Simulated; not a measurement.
Response to strain in AgBr

Consider AgBr in the rock salt structure (space group Fm-3m, No. 225; a = 5.841 Å). Axes: x, y, z lie along the cube axes.

Strains are applied to the cell and any free atomic positions relax; under biaxial strain the out-of-plane vector relaxes too; under stress the whole cell relaxes.

Method: PBE (PAW; 420 eV plane waves; without spin-orbit coupling).

Notes on the quantities. pressure: mean of the normal stresses, compression positive.

| case | pressure | band gap | space group | shortest interatomic distance | smallest direct gap |
|---|---|---|---|---|---|
| base | 0.0 kbar | 0.69 eV | Fm-3m (No. 225) | 2.920 Å | 2.44 eV |
| biaxial strain −0.22 %, plane normal [001], relaxed out of plane | 0.7 kbar | 0.67 eV | I4/mmm (No. 139) | 2.914 Å | 2.43 eV |
| biaxial strain +2.36 %, plane normal [001], relaxed out of plane | -5.7 kbar | 0.58 eV | I4/mmm (No. 139) | 2.846 Å | 2.34 eV |
| isotropic strain −3.71 % | 59.6 kbar | 0.67 eV | Fm-3m (No. 225) | 2.812 Å | 2.83 eV |
| isotropic strain −0.93 % | 11.7 kbar | 0.68 eV | Fm-3m (No. 225) | 2.893 Å | 2.53 eV |
| isotropic strain +2.95 % | -26.7 kbar | 0.74 eV | Fm-3m (No. 225) | 3.007 Å | 2.20 eV |
| uniaxial strain ε_xx = +1.38 % | -5.0 kbar | 0.66 eV | I4/mmm (No. 139) | 2.920 Å | 2.37 eV |
| uniaxial strain ε_yy = +0.97 % | -3.6 kbar | 0.66 eV | I4/mmm (No. 139) | 2.920 Å | 2.39 eV |
| uniaxial strain ε_yy = +1.28 % | -4.6 kbar | 0.66 eV | I4/mmm (No. 139) | 2.920 Å | 2.37 eV |
| uniaxial stress, 1 GPa compression along z | – | 0.58 eV | I4/mmm (No. 139) | 2.836 Å | 2.42 eV |

Beyond what the load breaks, stability against distortions was not tested.
